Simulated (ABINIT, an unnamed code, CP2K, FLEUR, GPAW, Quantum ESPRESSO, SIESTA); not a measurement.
## One structure in several programs: Si (P1, 4 atoms in the cell)

Self-consistent single point.

```
CELL_PARAMETERS angstrom
      3.83132     0.00000     0.00000
     -1.91566     3.31802     0.00000
      0.00000     0.00000     6.33262
ATOMIC_POSITIONS crystal
  Si 0.32960 0.66628 0.06911
  Si 0.66692 0.32876 0.93630
  Si 0.65714 0.32969 0.56058
  Si 0.34633 0.67527 0.43400
```

All programs got the same cell, k-point mesh and kind of occupations (in the unnamed code's words: kpoints.mp_grid.grid = 7 7 4; scf.occupations.method = fermi_dirac; scf.occupations.width = 0.01 eV); potentials, basis and cutoffs are each program's usual ones.

```tsv
code	model	pressure (GPa)	largest force (eV/Å)	gap on the mesh (eV)	k-points	cutoff
ABINIT	LDA (PW92), PAW (JTH v2.0 LDA PAW)	-1.91	0.960	0.117	99	544 eV
FLEUR	LDA (Perdew-Zunger), all-electron FLAPW (FLEUR), scalar-relativistic valence	–	0.967	0.111	99	Kmax 4 1/bohr
CP2K	LDA (Pade form), GPW, DZVP-MOLOPT-SR-GTH basis, GTH-PADE potentials (GTH_POTENTIALS)	-2.46	0.968	0.189	99	grid 400 Ry
GPAW	LDA (Perdew-Wang 92), GPAW PAW datasets LDA (gpaw-data 1.0.1)	-1.66	0.968	0.110	99	600 eV
Quantum ESPRESSO	LDA (PZ), GBRV 1.5 ultrasoft (LDA) pseudopotentials	-1.96	0.962	0.113	99	40 Ry
SIESTA	LDA PW92, numerical atomic orbitals DZP, PseudoDojo LDA standard norm-conserving potentials (rewritten from UPF to PSML)	-1.07	1.008	0.132	102	grid 350 Ry
unnamed code	LDA (PW92), default PAW files made with PBE	-1.92	0.961	0.109	99	default
```

Size of the force on each atom (eV/Å): Sizes of forces hide their directions.

```tsv
code	Si1	Si2	Si3	Si4
ABINIT	0.844	0.363	0.856	0.960
FLEUR	0.848	0.364	0.862	0.967
CP2K	0.850	0.372	0.865	0.968
GPAW	0.848	0.364	0.863	0.968
Quantum ESPRESSO	0.844	0.363	0.857	0.962
SIESTA	0.877	0.376	0.898	1.008
unnamed code	0.844	0.363	0.856	0.961
```

A dash marks a value that a program does not give, or that is left out as unsure.

Gaps are read on the mesh. Another mesh or the band path gives a smaller gap, so these values are not converged in the mesh.

The spread over the programs that give each value: pressure within 1.39 GPa; largest force within 0.048 eV/Å; gap on the mesh within 0.080 eV.

The starting cell comes from a database of computed structures (which also holds hypothetical and non-ambient phases and stackings), without a prior relaxation at this level. Its atoms were displaced at random from the sites of space group no. 194. On the unnamed code's run: Another mesh or the band path of this cell gives a smaller gap, so this value is not converged in the mesh.

Problem. Why do the programs differ, and what cannot be compared?

Solution. Differences of this kind can come from the potentials, where these differ, and from what each basis and cutoff leave unconverged. The zero of total energies and Fermi levels follows the potentials and each program's conventions, so they are not compared here. CP2K and SIESTA use small atom-centred bases, whose incompleteness enters pressures, forces and empty levels differently from a plane-wave cutoff. FLEUR treats all electrons, but the usual bases taken here (sphere radii, linearisation, local orbitals, empty states) were not tested for convergence, so the values are no reference for the others. The unnamed code's pressure is given at a fixed set of plane waves, as the other plane-wave codes print theirs; with its correction for the finite basis it is -1.88 GPa. The same LDA comes in different parametrisations, which differ slightly. The programs reduce the same mesh by symmetry to different extents, which changes the work and not the result.

The unnamed code is an electronic-structure program.

Keys are those of the unnamed code.
